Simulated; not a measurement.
End structure of a constructed model of the (111) surface of silicon, (√3x√3)R30° Bi adatom at T4 (bottom of the slab: 3 H on 3 bottom sites):

```xyz
28
Lattice="5.8018 3.3497 0.0000 -5.8018 3.3497 0.0000 0.0000 0.0000 30.0000" Properties=species:S:1:pos:R:3 pbc="T T T"
Si     0.0000     0.0000     9.6578
Si    -1.9339     3.3497     9.6578
Si     1.9339     3.3497     9.6578
Si    -3.8679     2.2331    10.4474
Si     0.0000     2.2331    10.4474
Si     3.8679     2.2331    10.4474
Si    -3.8855     2.2433    12.8100
Si     0.0000     2.2127    12.8100
Si     3.8855     2.2433    12.8100
Si    -1.9681     1.1363    13.5995
Si     1.9681     1.1363    13.5995
Si     0.0000     4.4268    13.5995
Si    -1.9888     1.1482    15.9700
Si     1.9888     1.1482    15.9700
Si     0.0000     4.4029    15.9700
Si     0.0000     0.0000    16.4441
Si    -1.9339     3.3497    16.8927
Si     1.9339     3.3497    16.8927
Si     0.0000     0.0000    18.7102
Si    -1.9339     3.3497    19.3451
Si     1.9339     3.3497    19.3451
Si    -4.0558     2.3416    19.9203
Si     0.0000     2.0162    19.9203
Si     4.0558     2.3416    19.9203
H      0.0000     0.0000     8.1530
H     -1.9339     3.3497     8.1540
H      1.9339     3.3497     8.1540
Bi     0.0000     0.0000    21.9134
```

Model: 28-atom slab, 13.6 Å thick at the start with caps and adatoms (thin: gaps and levels are the slab's own), 3x3x1 mesh, Fermi-Dirac 0.025 eV, dipole correction, single point; on the structure that PBE left under its start's symmetry; no spin, no spin-orbit, no U. In PBE it is, or lies within 0.01 eV a 1x1 cell of, the lowest of the 2 structures of its composition computed so far; subsurface sites and larger cells were not tried.

Estimate the highest filled level below the top vacuum level that HSE06, at the PBE geometry returns for this input.

4.42 eV

Give the gap of the slab on its k-mesh at the level HSE06, at the PBE geometry.

1.65 eV
